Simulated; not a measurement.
Pulling apart bcc Ta on a (111) plane

A periodic column of 13 atoms of bcc Ta on a (111) plane, 12.5 Å high with a cross-section of 19.08 Å², is opened rigidly by δ between two planes (Ta and Ta) that lie 0.96 Å apart in the crystal; no atom relaxes. E is the energy per area over the closed crystal. It reaches 5.99 J/m² at δ = 3.5 Å and 6.214 J/m² at 7 Å, which is taken as W, the work of separation into unrelaxed faces. Rose's binding relation, made for metals, has E = W·[1 - (1 + t)·exp(-t)] with t = δ/λ, so each row gives a t, and t should be a line through zero in δ. At large t a small error in W moves t much: 1 % in W is about 0.05 at t = 3. The numbers are results of PBE (plane waves to 420 eV, PAW), not measurements. All rows share a 10×10×4 k mesh and Fermi-Dirac smearing of 0.1 eV (energies taken to zero smearing), without spin polarisation or spin-orbit coupling.

| δ (Å) | t | E (J/m²) |
|---|---|---|
| 0.30 | 0.39 | 0.361 |
| 0.45 | 0.59 | 0.735 |
| 0.60 | 0.80 | 1.184 |
| 0.80 | 1.09 | 1.840 |
| 1.00 | 1.38 | 2.504 |
| 1.70 | ? | ? |

Using a straight line, estimate the missing t at δ = 1.70 from the other rows, showing the fit.

With u = δ - 0.63, the rows have u = -0.33000, -0.18000, -0.03000, 0.17000, 0.37000. Means: u 0, t 0.850. About the means, the sum of products is 0.43700 and the sum of squares of u is 0.30800; the slope is their ratio. Least squares gives t = 0.850 + 1.419·u. Residuals (row less fit): 0.008, -0.005, -0.007, -0.001, 0.005; standard error 0.008 (degrees of freedom: 3). The slope gives λ = 0.70 Å, and the line's value at δ = 0 is -0.04, where the relation has zero. The relation's largest opening stress is W/(e·λ) = 6.214/(2.718 × 0.70) × 10 = 33 GPa; the steepest step between computed openings has 33 GPa. At the withheld row, u = 1.07000, so t = 0.850 + 1.419 × 1.07000 = 2.368. The calculation gives 2.46, 0.092 above the prediction (4.4 % of the range of t in the table). The row lies outside the fitted rows, so this is an extrapolation.

 Openings of 0.15, 1.3, 2.2 and 2.8 Å were run too and aren't shown. Only series are tabulated where E rises all the way to W of 0.6 J/m² or more and the shown t lie near a line through zero, so the table doesn't show how often the relation holds.

In energy, the predicted t means E = 6.214 × [1 - (1 + 2.37)·exp(-2.37)] = 4.26 J/m², against 4.38 J/m² from the run.

Each row is one calculation, so residuals can be the form's limits or numerical noise.
